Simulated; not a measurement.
CO on the 1x1 (10-10) surface of wurtzite GaN (cut with top plane Ga + N), one in a 2x1 cell, started at the site 'top Ga'

Host crystal: wurtzite GaN, with a band gap (PBE, scalar-relativistic without spin-orbit coupling).

All values below come from PBE (plane waves to 420 eV, PAW).

Model: 34-atom slab, 9.3 Å thick at the start under the adsorbate (thin: gaps and levels are the slab's own), 3x4x1 mesh, Fermi-Dirac 0.01 eV, dipole correction, 16 atoms held, the rest relaxed; symmetry of the start imposed; no spin, no spin-orbit, no U, no dispersion correction. At the end it is bonded to Ga + N. In PBE it is, or lies within 0.03 eV of, the lowest of the starts that converged.

| Item | Result |
|---|---|
| adsorption energy against CO(g) | -0.74 eV |
| change of the step from the bottom to the top vacuum level, against the clean slab | 1.47 eV |
| energy released by relaxation | 0.67 eV |
| height of the binding atom over the mean of the host atoms within 0.3 Å of the top one | 1.220 Å |
| nearest host atoms of the binding atom | N at 1.44 Å, Ga at 2.28 Å, Ga at 2.71 Å |
| largest move of a host atom | 0.65 Å |
| note | in the relaxation the adsorbate left its starting site by 2.5 Å |
| cost | roughly 40 core-minutes |

A negative adsorption energy means that the adsorbate is more stable on the surface than in its reference.
